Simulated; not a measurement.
The parent structure is InSb in the zinc blende structure (space group F-43m, No. 216).

```xyz
2
Lattice="0.0000 3.2594 3.2594 3.2594 0.0000 3.2594 3.2594 3.2594 0.0000" Properties=species:S:1:pos:R:3 pbc="T T T"
In     0.0000     0.0000     0.0000
Sb     1.6297     1.6297     1.6297
```

Cartesian axes are those of the cell as printed.

The values are results of PBEsol, without spin-orbit coupling, not measurements.

Before the change:

The shortest interatomic distance is 2.823 Å. The pressure is 0.0 GPa.

Modification: a pure shear with ε_xy = ε_yx = 0.0057; the atoms relax in the strained cell.

Task: How does this affect the shortest interatomic distance, energy relative to the base, valley order and pressure?

Result: The shortest interatomic distance drops by 0.0035 Å (2.823 Å → 2.819 Å); the energy rises by 0.4 meV/atom; the valley order (the lowest conduction-band minima on the path, energy above the VBM, named in the base's zone) comes out as Γ 0.01 eV; L along [1-11] 0.37 eV; L along [11-1] 0.46 eV; a point along [001], about 0.8 Å⁻¹ from Γ 1.13 eV; the pressure (mean of the normal stresses, compression positive) remains 0.0 GPa.

PBEsol wrongly makes unstrained InSb a zero-gap semimetal with inverted bands: the s-like level at Γ, the conduction-band minimum of real InSb, lies below the p-like valence-band top. The Γ entry in the valley order is therefore a p-like level split off by the shear, not the real conduction valley, and the energies above the VBM are not those of real InSb. Spin-orbit coupling, missing from the scalar runs, can matter with Sb. No phonon test of stability was made. All final runs are without spin polarisation.
